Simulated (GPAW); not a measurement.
Input and output of a self-consistent single point for a (001) slab of Ti (cut from a parent of space group no. 225; 4 atoms in the cell) (GPAW)

Level of theory: LDA (Perdew-Wang 92), GPAW PAW datasets LDA (gpaw-data 1.0.1) (plane waves; GPAW).

The input file:

```python
from ase import Atoms
from ase.units import GPa
from gpaw import GPAW

atoms = Atoms(['Ti', 'Ti', 'Ti', 'Ti'],
              cell=[[2.870854, 0.000000, 0.000000],
                    [-2.870854, 2.870854, 0.000000],
                    [0.000000, 0.000000, 22.090000]],
              scaled_positions=[[0.000000, 0.000000, 0.454052],
                                [1.000000, 0.500000, 0.362155],
                                [0.000000, 0.000000, 0.637845],
                                [1.000000, 0.500000, 0.545948]],
              pbc=True)

calc = GPAW(mode={'name': 'pw', 'ecut': 850},
            xc='LDA',
            kpts=(9, 9, 1),
            occupations={'name': 'methfessel-paxton', 'width': 0.05, 'order': 1},
            nbands=-8,
            convergence={'forces': 0.001},
            symmetry={'symmorphic': False, 'tolerance': 0.0005},
            maxiter=100,
            txt='-')

atoms.calc = calc

energy = atoms.get_potential_energy()
print('Energy (eV):', round(energy, 6))
forces = atoms.get_forces()
print('Forces (eV/Ang):')
print(forces.round(5))
stress = atoms.get_stress()
print('Stress (GPa, Voigt):', (stress / GPa).round(4))
```

Output (repeated stretches shortened):

```
Input parameters:
  convergence: {forces: 0.001}
  kpts: [9 9 1]
  maxiter: 100
  mode: {ecut: 850,
         name: pw}
  nbands: -8
  occupations: {name: methfessel-paxton,
                order: 1,
                width: 0.05}
  symmetry: {symmorphic: False,
             tolerance: 0.0005}

species:
  Ti:
    name: Titanium
    Z: 22.0
    valence: 12
    core: 10
    charge: 0.0
    file: Ti.LDA.gz

    # Using partial waves for Ti as LCAO basis

Reference energy: -92695.796237  # eV

Spin-paired calculation

site-packages/gpaw/utilities/gpts.py:44: UserWarning: Initial realspace grid (20,28,150) inconsistent with symmetries.
site-packages/gpaw/utilities/gpts.py:71: UserWarning: Using symmetrized grid: (28,28,150).

  warnings.warn('Using symmetrized grid: ({},{},{}).\n'.format(*N_c))
Convergence criteria:
 Maximum [total energy] change in last 3 cyles: 0.0005 eV / valence electron
 Maximum integral of absolute [dens]ity change: 0.0001 electrons / valence electron
 Maximum integral of absolute [eigenst]ate change: 4e-08 eV^2 / valence electron
 Maximum change in the atomic [forces] across last 2 cycles: 0.001 eV/Ang OR
Maximum error relative to the maximum force is below inf
 Maximum number of scf [iter]ations: 100

Symmetries present (total): 8
Symmetries with fractional translations: 4
81 k-points: 9 x 9 x 1 Monkhorst-Pack grid
25 k-points in the irreducible part of the Brillouin zone
       k-points in crystal coordinates                weights
   0:     0.00000000    0.00000000    0.00000000          1/81
   1:     0.11111111   -0.22222222    0.00000000          2/81
   2:     0.11111111   -0.11111111    0.00000000          4/81
   [... 7 lines left out ...]
          ...
  24:     0.44444444    0.44444444    0.00000000          4/81

Wave functions: Plane wave expansion
  Cutoff energy: 850.000 eV
  Number of coefficients (min, max): 10203, 10300
  Pulay-stress correction: 0.000000 eV/Ang^3 (de/decut=0.000000)

Occupation numbers: Methfessel-Paxton:
  width: 0.0500  # eV
  order: 1

Eigensolver

Densities:
  Coarse grid: 28*28*150 grid
  Fine grid: 56*56*300 grid
  Total Charge: 0.000000

Density mixing:
  Method: separate
  Backend: pulay
  Linear mixing parameter: 0.05
  old densities: 5
  Damping of long wavelength oscillations: 50

Hamiltonian:
  XC and Coulomb potentials evaluated on a 56*56*300 grid
  External potential:
    NoExternalPotential

Number of atoms: 4
Number of atomic orbitals: 52
Number of bands in calculation: 32
Number of valence electrons: 48
Bands to converge: occupied

Density initialized from atomic densities
  32 bands from LCAO basis set

Atomic positions and initial magnetic moments

Positions:
   0 Ti     0.000000    0.000000   10.030009    ( 0.0000,  0.0000,  0.0000)
   1 Ti     1.435427    1.435427    8.000004    ( 0.0000,  0.0000,  0.0000)
   2 Ti     0.000000    0.000000   14.089996    ( 0.0000,  0.0000,  0.0000)
   3 Ti     1.435427    1.435427   12.059991    ( 0.0000,  0.0000,  0.0000)

Unit cell:
           periodic     x           y           z      points  spacing
  1. axis:    yes    2.870854    0.000000    0.000000    28     0.0725
  2. axis:    yes   -2.870854    2.870854    0.000000    28     0.1025
  3. axis:    yes    0.000000    0.000000   22.090000   150     0.1473

  Lengths:   2.870854   4.060001  22.090000
  Angles:   90.000000  90.000000 135.000000

Effective grid spacing dv^(1/3) = 0.1157

     iter     time        total  log10-change:
                         energy   eigst   dens  force
iter:   1 --:--:--   -31.107662
iter:   2 --:--:--   -29.152878   -0.14  -1.07
iter:   3 --:--:--   -28.755883   -1.18  -1.22
iter:   4 --:--:--   -28.188769   -0.78  -1.27
iter:   5 --:--:--   -27.856787   -0.65  -1.40
iter:   6 --:--:--   -28.101137   -0.55  -1.53
iter:   7 --:--:--   -27.637941   -1.34  -1.47
iter:   8 --:--:--   -27.656841   -1.64  -1.97
iter:   9 --:--:--   -27.692236   -1.88  -2.17
iter:  10 --:--:--   -27.687953   -2.61  -2.15
iter:  11 --:--:--   -27.653268   -1.62  -2.15
iter:  12 --:--:--   -27.649459   -2.97  -2.45
iter:  13 --:--:--   -27.649135c  -3.53  -2.85
iter:  14 --:--:--   -27.648673c  -3.43  -2.94
iter:  15 --:--:--   -27.648671c  -3.98  -3.25
iter:  16 --:--:--   -27.648636c  -4.12  -3.25
iter:  17 --:--:--   -27.648674c  -4.15  -3.31
iter:  18 --:--:--   -27.648553c  -4.48  -3.41
iter:  19 --:--:--   -27.648537c  -4.87  -3.67
iter:  20 --:--:--   -27.648534c  -5.34  -3.71
iter:  21 --:--:--   -27.648538c  -5.29  -3.77
iter:  22 --:--:--   -27.648541c  -5.79  -3.86
iter:  23 --:--:--   -27.648544c  -6.00  -3.91
iter:  24 --:--:--   -27.648545c  -6.14  -4.09c
iter:  25 --:--:--   -27.648546c  -6.33  -4.19c
iter:  26 --:--:--   -27.648541c  -6.13  -4.32c
iter:  27 --:--:--   -27.648541c  -6.88  -4.81c
iter:  28 --:--:--   -27.648542c  -7.18  -4.92c
iter:  29 --:--:--   -27.648541c  -7.45c -5.01c
iter:  30 --:--:--   -27.648541c  -7.80c -5.16c -2.99
iter:  31 --:--:--   -27.648541c  -8.06c -5.18c -3.49c

Converged after 31 iterations.

Dipole moment: (0.000000, -0.000000, 0.000000) |e|*Ang

Energy contributions relative to reference atoms: (reference = -92695.796237)

Kinetic:        +10.905083
Potential:      -10.453496
External:        +0.000000
XC:             -28.019723
Entropy (-ST):   -0.000771
Local:           -0.079892
SIC:             +0.000000
--------------------------
Free energy:    -27.648798
Extrapolated:   -27.648541

Showing only first 2 kpts
 Kpt  Band  Eigenvalues  Occupancy
  0    22      0.38331    2.00000
  0    23      0.53610    2.01896
  0    24      0.66724    0.09701
  0    25      1.19107   -0.00000

  1    22      0.48783    2.00030
  1    23      0.60924    1.72138
  1    24      0.69956   -0.06831
  1    25      1.31566   -0.00000

Fermi level: 0.63340

No gap
No difference between direct/indirect transitions
Energy (eV): -27.648541

Forces in eV/Ang:
  0 Ti    0.00000    0.00000   -0.66101
  1 Ti    0.00000    0.00000    0.69634
  2 Ti    0.00000    0.00000   -0.69634
  3 Ti    0.00000    0.00000    0.66101

Stress tensor:
     0.030657     0.000000     0.000000
     0.000000     0.030657    -0.000000
     0.000000    -0.000000     0.016521
Stress (GPa, Voigt): [ 4.9119  4.9119  2.6469 -0.      0.      0.    ]
```

The run converged in 31 iterations. GPAW prints stress with tension positive.

The starting cell comes from a database of published, mostly measured structures (it also holds non-ambient and calculated ones), without a prior relaxation at this level. That crystal is fcc titanium, not the hcp phase that is stable at ambient conditions. The slab is cut from it, and its faces are unrelaxed. Spin polarisation is off.

Cost on one core of a shared machine: roughly 9 min.
